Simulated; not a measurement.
ZnTe in the zinc blende structure (space group F-43m, No. 216)

Space group F-43m (No. 216); a = 6.1792 Å, b = 6.1792 Å, c = 6.1792 Å, α = 90.00°, β = 90.00°, γ = 90.00°

```json
[
 {"atom": "Te", "site": "4c", "symmetry": "-43m", "x": "0.2500", "y": "0.2500", "z": "0.2500"},
 {"atom": "Zn", "site": "4a", "symmetry": "-43m", "x": "0.0000", "y": "0.0000", "z": "0.0000"}
]
```
(The calculation used a cell of 2 atoms; values per cell refer to that cell.)

Level of theory: PBE (PAW; 420 eV plane waves; no spin-orbit coupling), earlier PAW set. Γ-centred 9×9×9 mesh, Fermi–Dirac width 0.05 eV.

```json
{
  "volume_per_atom": "29.49 Å³",
  "density": "5.43 g/cm³",
  "band_gap": "1.07 eV, direct at Γ",
  "Electron mass (principal values)": "0.077 mₑ",
  "Hole mass (degenerate bands, along [100])": "0.077, 0.48, 0.48 mₑ",
  "Lowest conduction-band minima above the VBM": "Γ 1.07 eV; L along ⟨111⟩ 1.73 eV; a point along ⟨100⟩, about 0.9 Å⁻¹ from Γ 2.28 eV",
  "total_energy": "-5150.011 eV/atom (σ→0; compares only within this code and set-up)"
}
```

Spin-orbit coupling, missing from the scalar runs, can matter with Te. Masses are band curvatures over ±0.01 Å⁻¹ around the edge. Whether these cells are dynamically stable was not tested.
